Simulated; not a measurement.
A geometry from early in the relaxation of Cu on the 1x1 (111) surface of fcc Al, one in a 1x1 cell, started at the site 'bridge Al-Al (span 2.9 Å)'.

```
CELL_PARAMETERS angstrom
      2.85810     0.00000     0.00000
     -1.42905     2.47518     0.00000
      0.00000     0.00000    26.50000
ATOMIC_POSITIONS crystal
  Al 0.33333 0.66667 0.36842
  Al 0.66667 0.33333 0.45674
  Al 0.00000 0.00000 0.54326
  Al 0.33333 0.66667 0.63158
  Cu 0.33333 0.16667 0.71309
```

Model: 5-atom slab, 7.0 Å thick at the start under the adsorbate (thin: gaps and levels are the slab's own), 12x12x1 mesh, Fermi-Dirac 0.1 eV, dipole correction, one frame; start symmetry kept, larger cells not searched; no spin, no spin-orbit, no U, no dispersion correction.

Problem. Which of the free atoms feel forces over three tenths of the largest with PBE, and what are they? Held atoms (counted from 1): 1, 2.

Solution. 

| atom | Fx (eV/Å) | Fy | Fz |
|---|---|---|---|
| Cu5 | 0.03 | 0.02 | -0.36 |
| Al4 | 0.00 | 0.00 | 0.30 |
